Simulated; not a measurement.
```xyz
12
Lattice="2.7782 0.0000 0.0000 -1.3891 2.4060 0.0000 0.0000 0.0000 29.5942" Properties=species:S:1:pos:R:3 pbc="T T T"
W      0.0000     0.0000     0.0000
W      0.0000     1.6040     2.4568
W      0.0000     0.0000     4.9279
W      0.0000     1.6040     7.3986
W      0.0000     0.0000     9.8692
W      0.0000     1.6040    12.3404
W      0.0000     0.0000    14.7971
W      0.0000     3.2080    17.2539
W      0.0000     0.0000    19.7250
W      0.0000     3.2080    22.1957
W      0.0000     0.0000    24.6664
W      0.0000     3.2080    27.1375
```

The numbers are results of PBE (plane waves to 420 eV, PAW), not measurements. No spin–orbit coupling. Its k-point mesh 27×27×4, Fermi–Dirac width 0.1 eV.

Q: This stack holds a planar fault. Which, and at what energy?

A: 2 × I1 fault in 2H of W (hypothetical hcp tungsten; the stable form is bcc), layers chhhhhchhhhh; about -85 mJ/m² each.
